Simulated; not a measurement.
```
CELL_PARAMETERS angstrom
      3.25388     0.00000     0.00000
     -1.62694     2.81794     0.00000
      0.00000     0.00000    33.01000
ATOMIC_POSITIONS crystal
  P  0.33333 0.66667 0.30636
  P  0.66667 0.33333 0.34381
  P  0.00000 0.00000 0.42538
  P  0.66667 0.33333 0.46228
  P  0.33333 0.66667 0.53722
  P  0.66667 0.33333 0.57432
  P  0.00000 0.00000 0.65652
  P  0.66667 0.33333 0.69411
```

Calculation: PBE+D3(BJ) (plane waves to 420 eV, PAW). No spin–orbit coupling; PBE gaps are too small against experiment. Its k-point mesh 12×12×1, Fermi–Dirac width 0.01 eV. A dipole correction is on.

Q: Name the layers and their stacking, and give its gap.

A: 4 layers of blue-P, started at antiparallel, shifted by (1/3,2/3) (facing atoms over hollows or bridges; blue-P a predicted or substrate-bound sheet, here free).
step of the vacuum level across the stack (top less bottom): -0.05 eV
PBE gap over the mesh and listed points off it: closed
